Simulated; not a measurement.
The reference is BN (space group P6_3/mmc, No. 194; a = 2.506 Å, c = 6.615 Å; layered, stacked along the Cartesian z axis). Axes: x lies along a and z along c of the hexagonal cell.

Method: plane-wave PAW DFT at the PBE-D3(BJ) level (unnamed code 420 eV), no spin-orbit coupling.

The change: uniaxial strain ε_xx = −2.40 %, all other strain components held at zero; the atoms relax in the strained cell.

Problem. Predict the stress tensor and what it implies for the stiffness.

Solution. Stress of the strained cell less that of the base (GPa, compression positive):
```
  22.48    0.00    0.00
   0.00    5.24    0.00
   0.00    0.00   -0.06
```

Then −Δσ_ii/ε with ε = -0.0240 gives secant stiffness values (nonlinear terms included at this strain): C11 ≈ 937 GPa and C12 ≈ 218 GPa.

As a check, the harmonic strain energy −½ V₀ Δσ:ε is 15 meV/atom; the computed energy rise is 15 meV/atom.

Whether these cells are dynamically stable was not tested.
